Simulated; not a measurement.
Take PbI2 in the CdI2 type structure (space group P-3m1, No. 164; a = 4.4389 Å, c = 6.7413 Å; layered) as the base.

Now apply this change: an isotropic linear strain of −5.67 %; the atoms relax in the strained cell.

Levels (PAW): PBEsol-D3(BJ) (420 eV, no spin-orbit coupling); r2SCAN (500 eV, without spin-orbit coupling); HSE06 (420 eV, spin-orbit coupling left out).

One geometry, relaxed with PBEsol-D3(BJ), under each level:

```tsv
level	band gap	lowest conduction level above the VBM at special points	hole mass
PBEsol-D3(BJ)	1.51 eV	A 1.51 eV; L 1.53 eV; M 1.71 eV; H 1.78 eV	0.26 mₑ along k, 0.17 mₑ across (at A)
r2SCAN	(withheld)	(withheld)	(withheld)
HSE06	2.11 eV	A 2.20 eV; L 2.11 eV; M 2.35 eV; Γ 2.64 eV	–
```

Task: Give the withheld r2SCAN results.

Result: 
- r2SCAN, band gap: 1.87 eV
- r2SCAN, lowest conduction level above the VBM at special points: A 2.02 eV; L 1.87 eV; M 2.13 eV; H 2.15 eV
- r2SCAN, hole mass: 0.30 mₑ along k, 0.18 mₑ across (at A)

Single points use the geometry relaxed with PBEsol-D3(BJ). HSE06 gaps are upper bounds (no full band path). With I and Pb present, leaving out spin-orbit coupling can change the band edges. Effective masses come from finite differences of ±0.01 Å⁻¹. Along k means along the line from Γ to the band edge. Stability against distortions was not tested.
